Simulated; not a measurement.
Consider CdTe in the zinc blende structure (space group F-43m, No. 216; a = 6.618 Å). Axes: x, y, z lie along the cube axes.

Method: DFT with PBE, PAW potentials and a 420 eV plane-wave cutoff, without spin-orbit coupling.

It is then changed as follows: a pure shear with ε_xy = ε_yx = 0.0114; the atoms relax in the strained cell.

**Question.** Predict the stress tensor and what it implies for the stiffness.

**Answer.** Stress of the strained cell less that of the base (GPa, compression positive):
```
   0.00   -0.42    0.00
  -0.42    0.00    0.00
   0.00    0.00    0.00
```

Then −Δσ/γ with γ = 2ε = 0.0228 gives relaxed-ion elastic constants: C66 ≈ 19 GPa.

Whether these cells are dynamically stable was not tested.
